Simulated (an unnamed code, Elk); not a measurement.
An Elk input for a self-consistent single point of VS (P6_3/mmc, 4 atoms in the cell) (DFT, PBEsol, all-electron FP-LAPW, Elk's shipped species files, APW+lo basis with extra local orbitals):

```
tasks
  0

xctype
  22

rgkmax
  8.0

gmaxvr
  16.0

nxlo
  2

lorbcnd
  .true.

lmaxi
  3

swidth
  0.00367493

maxscl
  100

scale
  5.990053515

avec
    1.0000000000    0.0000000137    0.0000000000
   -0.5000000119    0.8660253969    0.0000000000
    0.0000000000    0.0000000000    1.9329706488

atoms
  2
  'V.in'
  2
  0.0000000000  0.0000000000  0.0000000000    0.0 0.0 0.0
  0.0000000000  0.0000000000  0.5000000000    0.0 0.0 0.0
  'S.in'
  2
  0.6666666667  0.3333333333  0.2500000000    0.0 0.0 0.0
  0.3333333333  0.6666666667  0.7500000000    0.0 0.0 0.0

ngridk
  10 10 5
```

Question: Translate this input to the unnamed code.

Answer: This is the input that was run; spellings and numerical settings could be chosen otherwise.

Unnamed-code input:
```yaml
crystal:
  lattice:
    - [3.16980000, 0.00000000, 0.00000000]
    - [-1.58490000, 2.74512700, 0.00000000]
    - [0.00000000, 0.00000000, 6.12713000]
  atoms:
    - { symbol: V, position: [0.00000000, 0.00000000, 0.00000000] }
    - { symbol: V, position: [0.00000000, 0.00000000, 0.50000000] }
    - { symbol: S, position: [0.66666700, 0.33333300, 0.25000000] }
    - { symbol: S, position: [0.33333300, 0.66666700, 0.75000000] }
kpoints:
  mp_grid: { grid: [10, 10, 5] }
hamiltonian:
  xc: pbesol
  pseudopotentials: { paw: { folder: ./paw }, kind: paw }
scf:
  occupations: { method: fermi_dirac, width: 0.1 }
output:
  forces: true
  eigenvalues: true
  stress: true
```

Basis, cutoffs, solver keys and any potentials are the target program's own. This input uses DFT, PBEsol, plane waves, PAW files made with PBE.

The starting cell comes from a database of computed structures (which also holds hypothetical and non-ambient phases and stackings), without a prior relaxation at this level.
